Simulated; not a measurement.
System: TeO2 (P4₁2₁2, No. 92). Method: PBEsol (PAW).

Numerical settings: plane-wave cutoff 500 eV, 8×8×6 k mesh (along the axes of the cell as run), gaussian smearing 0.02 eV, scalar-relativistic PAW data made under PBE.

Cell (relaxed at this level):

O2Te is modelled in the tetragonal space group P4₁2₁2 (No. 92), Pearson symbol tP12. Cell: a = 4.837 Å, b = 4.837 Å, c = 7.470 Å, α = 90.00°, β = 90.00°, γ = 90.00°. Te on 4a sees 2 O at 1.911 Å and 2 O at 2.136 Å. O on 8b is surrounded by 1 Te at 1.911 Å and 1 Te at 2.136 Å (bent). (Neighbours: up to the widest gap in distance over summed covalent radii, below 1.35, at either atom.)

Give the computed band gap.


band gap: 2.87 eV (on the SCF k mesh)

Spin–orbit coupling is not included.
